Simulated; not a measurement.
**YNi2B2C: response to strain and stress**

Start from YNi2B2C (space group I4/mmm, No. 139; a = 3.502 Å, c = 10.330 Å; non-magnetic; a cell from a computed database, its experimental status unchecked). Axes: x, y, z lie along a, b, c of the conventional cell.

Strains are applied to the cell and any free atomic positions relax; under stress the whole cell relaxes.

Calculations: Kohn–Sham DFT with the PBEsol functional, run with PAW and 420 eV plane waves, no SOC.

Notes on the quantities. energy relative to the base: free energy F.

| change | energy relative to the base | space group | volume per atom |
|---|---|---|---|
| base | 0 meV/atom | I4/mmm (No. 139) | 10.55 Å³ |
| uniaxial stress, 2 GPa compression along x | +0.7 meV/atom | Immm (No. 71) | 10.52 Å³ |
| uniaxial stress, 3 GPa tension along z | +1.4 meV/atom | I4/mmm (No. 139) | 10.61 Å³ |
| tensor shear ε_yz = −1.17 % | +1.2 meV/atom | C2/m (No. 12) | 10.55 Å³ |

Without a gap, meshes like the base's 15×15×15 leave anisotropic stresses uncertain by several tenths of a GPa, and small strain energies with them. Beyond what the load breaks, stability against distortions was not tested. Seeded moments were not kept for the base. All final runs are without spin polarisation. An odd electron count without spin: YNi2B2C.
